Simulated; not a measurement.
Starting structure for the (112) surface of silicon, 1 pair of surface atoms bonded, Cl on both atoms of one pair (paired Si at depth 0.0 Å), H elsewhere (bottom of the slab: built like the top, H on every dangling bond, free).

```yaml
crystal:
  lattice:
    - [7.73575, 0.00000, 0.00000]
    - [0.00000, 9.47432, 0.00000]
    - [0.00000, 0.00000, 30.50000]
  atoms:
    - { symbol: Si, position: [0.10077, 0.00000, 0.30885] }
    - { symbol: Si, position: [0.39923, 0.00000, 0.30885] }
    - { symbol: Si, position: [0.00000, 0.25000, 0.30885] }
    - { symbol: Si, position: [0.50000, 0.25000, 0.30885] }
    - { symbol: Si, position: [0.25000, 0.33333, 0.34546] }
    - { symbol: Si, position: [0.75000, 0.33333, 0.34546] }
    - { symbol: Si, position: [0.25000, 0.58333, 0.34546] }
    - { symbol: Si, position: [0.75000, 0.58333, 0.34546] }
    - { symbol: Si, position: [0.50000, 0.66667, 0.38206] }
    - { symbol: Si, position: [0.00000, 0.66667, 0.38206] }
    - { symbol: Si, position: [0.50000, 0.91667, 0.38206] }
    - { symbol: Si, position: [0.00000, 0.91667, 0.38206] }
    - { symbol: Si, position: [0.75000, 0.00000, 0.41867] }
    - { symbol: Si, position: [0.25000, 0.00000, 0.41867] }
    - { symbol: Si, position: [0.75000, 0.25000, 0.41867] }
    - { symbol: Si, position: [0.25000, 0.25000, 0.41867] }
    - { symbol: Si, position: [0.00000, 0.33333, 0.45528] }
    - { symbol: Si, position: [0.50000, 0.33333, 0.45528] }
    - { symbol: Si, position: [0.00000, 0.58333, 0.45528] }
    - { symbol: Si, position: [0.50000, 0.58333, 0.45528] }
    - { symbol: Si, position: [0.25000, 0.66667, 0.49189] }
    - { symbol: Si, position: [0.75000, 0.66667, 0.49189] }
    - { symbol: Si, position: [0.25000, 0.91667, 0.49189] }
    - { symbol: Si, position: [0.75000, 0.91667, 0.49189] }
    - { symbol: Si, position: [0.50000, 0.00000, 0.52850] }
    - { symbol: Si, position: [0.00000, 0.00000, 0.52850] }
    - { symbol: Si, position: [0.50000, 0.25000, 0.52850] }
    - { symbol: Si, position: [0.00000, 0.25000, 0.52850] }
    - { symbol: Si, position: [0.75000, 0.33333, 0.56511] }
    - { symbol: Si, position: [0.25000, 0.33333, 0.56511] }
    - { symbol: Si, position: [0.75000, 0.58333, 0.56511] }
    - { symbol: Si, position: [0.25000, 0.58333, 0.56511] }
    - { symbol: Si, position: [0.00000, 0.66667, 0.60172] }
    - { symbol: Si, position: [0.50000, 0.66667, 0.60172] }
    - { symbol: Si, position: [0.00000, 0.91667, 0.60172] }
    - { symbol: Si, position: [0.50000, 0.91667, 0.60172] }
    - { symbol: Si, position: [0.25000, 0.00000, 0.63832] }
    - { symbol: Si, position: [0.75000, 0.00000, 0.63832] }
    - { symbol: Si, position: [0.25000, 0.25000, 0.63832] }
    - { symbol: Si, position: [0.75000, 0.25000, 0.63832] }
    - { symbol: Si, position: [0.50000, 0.33333, 0.67493] }
    - { symbol: Si, position: [0.00000, 0.33333, 0.67493] }
    - { symbol: Si, position: [0.60077, 0.58333, 0.67493] }
    - { symbol: Si, position: [0.89923, 0.58333, 0.67493] }
    - { symbol: H, position: [0.04569, 0.94375, 0.26579] }
    - { symbol: H, position: [0.45431, 0.94375, 0.26579] }
    - { symbol: H, position: [0.00000, 0.30207, 0.26310] }
    - { symbol: H, position: [0.50000, 0.30207, 0.26310] }
    - { symbol: H, position: [0.25000, 0.63540, 0.29971] }
    - { symbol: H, position: [0.75000, 0.63540, 0.29971] }
    - { symbol: H, position: [0.25000, 0.94793, 0.68407] }
    - { symbol: H, position: [0.75000, 0.94793, 0.68407] }
    - { symbol: H, position: [0.50000, 0.28126, 0.72068] }
    - { symbol: H, position: [0.00000, 0.28126, 0.72068] }
    - { symbol: Cl, position: [0.52150, 0.66429, 0.73690] }
    - { symbol: Cl, position: [0.97850, 0.66429, 0.73690] }
```

Calculation: PBE (plane waves to 420 eV, PAW).

Set-up: 56 atoms, 14.5 Å thick at the start with caps and adatoms; mesh 4x3x1; 0.025 eV smearing; dipole correction on; 4 atoms held, the rest relaxed; symmetry of the start imposed; no spin, no spin-orbit, no U. Held atoms (counted from 1): 21, 22, 23, 24.

### Question
Which atoms move most when this structure relaxes, how far, and what energy is gained?

### Answer
the energy falls by 1.14 eV. It is one candidate, not shown to be the stable structure of the face. Moves over a fifth of the largest (Å, atoms counted from 1):

| atom | Δx | Δy | Δz |
|---|---|---|---|
| Cl55 | -0.13 | 0.24 | -0.38 |
| Cl56 | 0.13 | 0.24 | -0.38 |
| H45 | -0.15 | -0.21 | 0.28 |
| H46 | 0.15 | -0.21 | 0.28 |
| Si43 | -0.07 | -0.08 | -0.14 |
| Si44 | 0.07 | -0.08 | -0.14 |
| Si1 | -0.06 | 0.06 | 0.12 |
| Si2 | 0.06 | 0.06 | 0.12 |

Path of the relaxation:

```tsv
step	E − E_final (eV)	largest force component (eV/Å)
1	1.136	1.762
2	0.137	0.503
3	0.018	0.162
4	0.002	0.047
5	0.000	0.011
```
